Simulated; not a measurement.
Start from ZrSi (space group Cmcm, No. 63; a = 3.7318 Å, b = 9.8799 Å, c = 3.7421 Å; relaxed with 0.1 eV smearing). Axes: x, y, z lie along a, b, c of the conventional cell.

The values are results of Kohn–Sham DFT with the PBEsol functional, run with PAW and 420 eV plane waves, spin-orbit coupling left out, not measurements.

Before the change:

| Item | Result |
|---|---|
| Shortest interatomic distance | 2.431 Å |

Perturbation: the cell is compressed by 1.52 % along z with no lateral relaxation, atoms relaxed at fixed cell.

**Question.** How does this affect the energy relative to the base?

**Answer.** The energy goes up by 3.4 meV/atom.

**Question.** What does the calculation give for the stress after the change?

**Answer.** The stress (xx, yy, zz, yz, xz, xy; compression positive) amounts to (2.0, 1.1, 4.2, 0.0, 0.0, 0.0) GPa.

**Question.** What does the calculation give for the shortest interatomic distance after the change?

**Answer.** The shortest interatomic distance shrinks by 0.019 Å, from 2.431 Å to 2.412 Å.

The cells carry an imposed strain or load. Stability against distortions was not tested. The final runs are not spin-polarised.
